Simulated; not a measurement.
## MgI2, pressure series

Consider MgI₂ in the CdI2 type structure (space group P-3m1, No. 164; layered, stacked along the Cartesian z axis).

```
MgI2
1.0
    4.12435     0.00000     0.00000
   -2.06218     3.57179     0.00000
    0.00000     0.00000     6.83112
Mg I
1 2
Direct
  0.00000   0.00000   0.00000
  0.33333   0.66667   0.24552
  0.66667   0.33333   0.75448
```

Cell and atoms are relaxed at each pressure.

All numbers come from Kohn–Sham DFT with the PBE-D3(BJ) functional, run with PAW and 420 eV plane waves, spin-orbit coupling left out.

| case | band gap | c/a ratio | gap character | volume per atom |
|---|---|---|---|---|
| base | 3.52 eV | 1.656 | indirect, Γ → L–M (40 % along) | 33.54 Å³ |
| pressure 0.3 GPa | 3.49 eV | 1.645 | indirect, Γ → L–M (40 % along) | 32.96 Å³ |
| pressure 0.7 GPa | 3.45 eV | 1.634 | indirect, Γ → L–M (40 % along) | 32.32 Å³ |
| pressure 1.5 GPa | 3.40 eV | 1.621 | indirect, Γ → L–M (40 % along) | 31.29 Å³ |
| pressure 3 GPa | 3.34 eV | 1.608 | – | 29.84 Å³ |
| pressure 5 GPa | 3.23 eV | 1.602 | indirect, Γ → K | 28.41 Å³ |
| pressure 7.5 GPa | (withheld) | 1.602 | indirect, Γ → K | (withheld) |
| pressure 10 GPa | 2.93 eV | 1.605 | indirect, Γ → K | 25.99 Å³ |

### Question
Complete the table.

### Answer

- pressure 7.5 GPa, band gap: 3.07 eV
- pressure 7.5 GPa, volume per atom: 27.06 Å³

Spin-orbit coupling, missing from the scalar runs, can matter with I. Load acts through the strain it causes; cell and atoms are relaxed under it. Stability against distortions was not tested. Competing high-pressure phases were not computed.
